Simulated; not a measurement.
Base system: CuI in the zinc blende structure (space group F-43m, No. 216; a = 6.079 Å). Axes: x, y, z lie along the cube axes.

Level of theory: Kohn–Sham DFT with the PBE functional, run with PAW and 420 eV plane waves, spin-orbit coupling left out.

Before the change:

- Valley order = Γ 1.10 eV; L along ⟨111⟩ 2.13 eV

Now apply this change: a pure shear with ε_xy = ε_yx = 0.0029, atoms relaxed at fixed cell.

Question: What happens to the valley order and stress?

Answer: The valley order (the lowest conduction-band minima on the path, energy above the VBM, named in the base's zone) becomes Γ 1.10 eV; L along [1-11] 2.11 eV; L along [11-1] 2.15 eV (base: Γ 1.10 eV; L along ⟨111⟩ 2.13 eV); the stress (xx, yy, zz, yz, xz, xy; compression positive) amounts to (-0.01, -0.01, -0.01, 0.00, 0.00, -0.13) GPa.

With I present, leaving out spin-orbit coupling can change the band edges. The levels and masses belong to the bands next to the band gap. The cells carry an imposed strain or load. No phonon test of stability was made. All final runs are without spin polarisation.
